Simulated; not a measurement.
Some atoms of an NVE trajectory of PbTiO3 (tetragonal perovskite), cell Ti18Pb18O54, with the crystal as the starting point, above the temperature where the real material changes phase or loses its order [in the run: it stayed crystalline; mean temperature 767 K (target 780 K); density 7.01 g/cm³, volume +14 % from the start crystal's; under uneven stress (diagonal components 0.9 GPa apart); cell edges -1, 0, +15 % from the start crystal's; besides heat or pressure, so large a change may be the level's miss, or another phase or state]; time step 1.5 fs, velocity Verlet. These are PBE (plane waves, PAW) values and carry that method's errors. On the run's last frame a denser k-mesh moved the forces by 0.019 eV/Å rms, the static pressure by -0.11 GPa and the free energy by -3 meV/atom, which is about how far such values are converged.

| atom | mass (u) | x y z (Å) | v (Å/fs) | F (eV/Å) |
|---|---|---|---|---|
| O3 | 15.999 | 2.19134 0.05728 2.96906 | 0.008608 0.011641 0.005308 | -0.3857 -1.0967 -0.0669 |
| O6 | 15.999 | 2.20839 1.75554 5.62480 | -0.000766 -0.000704 -0.007471 | -0.3046 0.0304 -1.9840 |
| Pb10 | 207.200 | 0.36216 0.07264 4.76028 | -0.002697 0.001586 0.000101 | -0.5052 0.1446 -0.4637 |
| O26 | 15.999 | 1.79507 10.02774 5.68664 | -0.002149 -0.003941 -0.003582 | 0.5077 0.0079 -0.3631 |
| O27 | 15.999 | -0.10165 10.07931 7.55764 | -0.003034 0.005312 -0.009878 | 1.0505 -0.2409 0.9866 |
| O32 | 15.999 | 4.03808 1.84822 3.17570 | -0.002891 -0.008153 -0.000336 | 1.1287 0.7479 0.7212 |
| O43 | 15.999 | 5.85582 3.98604 2.77592 | 0.005987 0.000333 0.007340 | -0.5131 -0.4420 1.0794 |
| O51 | 15.999 | 6.08024 9.42948 0.71120 | -0.006533 -0.003795 -0.003679 | -0.2442 0.5375 -0.3169 |

Question: Give their positions one step later.

Answer: x' = x + vΔt + FΔt²/(2m), with 1 eV/(Å·u) = 0.0096485 Å/fs².
```tsv
atom	x' y' z' (Å)
O3	2.20399 0.07400 2.97698
O6	2.20703 1.75450 5.61225
Pb10	0.35809 0.07503 4.76040
O26	1.79219 10.02183 5.68102
O27	-0.10549 10.08712 7.54349
O32	4.03451 1.83650 3.17569
O43	5.86445 3.98624 2.78766
O51	6.07027 9.42415 0.70546
```
